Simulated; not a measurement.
Structure of molten Bi₂₀Te₃₀ (periodic cell): The frame is taken from the liquid, at a set temperature of 1150 K (mean kinetic temperature of the stretch 1185 K), run with the CHGNet potential and a short-range wall. The volume is set by the preparation, not predicted. It is a model cell: composition and starting density were chosen by hand, and all elements were melted together. Levels lie close to the Fermi energy in this frame, and no moments were tried. The stretch lasted under a few ps.

```
Bi2Te3
1.0
   11.92302     0.00000     0.00000
    0.00000    11.92302     0.00000
    0.00000     0.00000    11.92302
Bi Te
20 30
Direct
  0.82717   0.50267   0.56071
  0.30747   0.18654   0.97145
  0.94802   0.20477   0.90547
  0.32727   0.86976   0.16299
  0.33689   0.70226   0.47803
  0.50338   0.28161   0.80650
  0.85876   0.74785   0.36440
  0.53583   0.79529   0.31638
  0.51255   0.50222   0.66357
  0.30417   0.46841   0.80903
  0.76349   0.90887   0.91935
  0.87729   0.28802   0.13700
  0.12796   0.42572   0.61489
  0.69153   0.82738   0.58313
  0.73829   0.06061   0.61751
  0.43022   0.40603   0.32775
  0.51808   0.55825   0.93327
  0.20566   0.21104   0.39482
  0.42706   0.97523   0.54424
  0.80438   0.55191   0.16834
  0.96927   0.65271   0.72469
  0.74466   0.41184   0.89543
  0.83099   0.29669   0.70247
  0.23358   0.37816   0.15721
  0.16839   0.47691   0.36467
  0.91835   0.36065   0.36678
  0.06845   0.41691   0.96925
  0.67206   0.73972   0.09377
  0.96100   0.93717   0.55639
  0.90289   0.98425   0.23367
  0.02489   0.99427   0.84774
  0.73676   0.62645   0.76840
  0.70033   0.08124   0.04360
  0.00685   0.78111   0.94429
  0.34139   0.60597   0.17276
  0.02706   0.70176   0.23097
  0.17884   0.92207   0.34999
  0.21633   0.87061   0.63914
  0.44281   0.72955   0.76555
  0.39956   0.11807   0.20153
  0.36032   0.94423   0.92392
  0.07949   0.14792   0.18354
  0.63289   0.58930   0.42175
  0.23510   0.21086   0.66127
  0.66996   0.24232   0.30478
  0.97110   0.13801   0.46147
  0.57077   0.34056   0.10995
  0.66778   0.00303   0.38601
  0.54916   0.96307   0.77779
  0.50436   0.21181   0.56205
```

All values below come from PBE-D3(BJ), scalar-relativistic without spin-orbit coupling, PAW (unnamed code default set, large-core Te) (plane waves to 420 eV). Sampling: one k-point at (1/4, 1/4, 1/4); Fermi-Dirac width 0.1 eV; no spin polarisation. One k-point is coarse where levels lie close to the Fermi energy, as here: forces can move by some tenths of an eV/Å on a denser mesh.

Problem. What static pressure (without the ions' kinetic part) does the frame have on this sampling and cutoff?

Solution. 1.89 GPa

Problem. List the forces that the calculation returns.

Solution. 
```tsv
atom	Fx	Fy	Fz
Bi1	0.24	0.19	-0.45
Bi2	-0.17	-0.02	0.41
Bi3	0.10	0.87	0.19
Bi4	0.24	0.25	-0.03
Bi5	-0.40	0.17	0.11
Bi6	0.02	-0.41	0.54
Bi7	-1.68	1.07	1.52
Bi8	-0.65	0.03	-0.33
Bi9	0.06	0.16	-1.08
Bi10	-0.54	-0.03	0.20
Bi11	0.99	-1.62	-1.13
Bi12	-0.28	-0.07	-0.64
Bi13	-0.43	0.08	0.49
Bi14	-0.53	-1.90	0.07
Bi15	0.51	1.76	0.41
Bi16	0.54	0.14	-0.14
Bi17	0.08	0.25	1.22
Bi18	0.47	-0.59	0.24
Bi19	-0.26	-0.48	-0.55
Bi20	0.39	-0.05	0.25
Te21	0.70	0.48	0.15
Te22	0.09	-0.25	0.86
Te23	0.22	-0.12	-0.37
Te24	-0.05	-0.86	-1.60
Te25	-0.32	0.58	1.43
Te26	0.05	1.16	0.34
Te27	-0.09	0.33	-0.19
Te28	-0.45	0.15	-0.33
Te29	0.37	-1.97	0.82
Te30	-0.39	-0.07	0.02
Te31	0.75	-0.93	-0.63
Te32	-0.20	0.69	-0.14
Te33	-0.58	1.38	0.94
Te34	0.09	-0.52	0.22
Te35	0.61	0.29	0.02
Te36	2.07	-1.05	-1.84
Te37	-0.21	-0.40	0.59
Te38	0.12	-0.43	0.05
Te39	-0.76	-0.10	-0.07
Te40	0.00	-0.17	-0.23
Te41	-0.57	0.09	0.03
Te42	0.42	-0.15	-1.10
Te43	-0.47	-0.70	-0.09
Te44	-0.39	-0.01	0.05
Te45	0.13	0.19	0.53
Te46	-0.26	0.79	0.37
Te47	0.01	0.83	-0.38
Te48	-0.03	0.13	-0.58
Te49	0.17	0.33	0.15
Te50	0.27	0.48	-0.30
```
(forces in eV/Å)
